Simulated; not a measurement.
Structures of equal composition on the (111)A surface of 3C silicon carbide (Si plane on top): 2x2 C adatom at H3; 2x2 C adatom at T1; 2x2 C adatom at T4. The slabs share one bottom face, and each structure is named by its start. These are constructed structures in small cells; real faces may alloy, dewet or reconstruct in larger ones, and not all known structures of the face are among them. Slabs of about 10 Å, Fermi-Dirac smearing of 0.025 eV. Bottom of the slabs: H caps. Relaxed from the named starts with such symmetry as they have, on meshes of like density; energies extrapolated to zero smearing; spin only where a row says so; no spin-orbit coupling, no U. Brackets mark spin-polarised runs, whose order is one that fits the cell. Where a second, spin-polarised start was run, the lower counts.

Method: HSE06, at the PBE geometry (plane waves to 420 eV, PAW).

### Question
Rank these by energy per 1x1 cell (lowest first), as HSE06, at the PBE geometry gives it.

### Answer
2x2 C adatom at H3 (0.000 eV, gap 1.22 eV on the mesh), 2x2 C adatom at T4 (0.013 eV, gap 1.15 eV on the mesh), 2x2 C adatom at T1 (1.125 eV, gap 0.24 eV on the mesh)
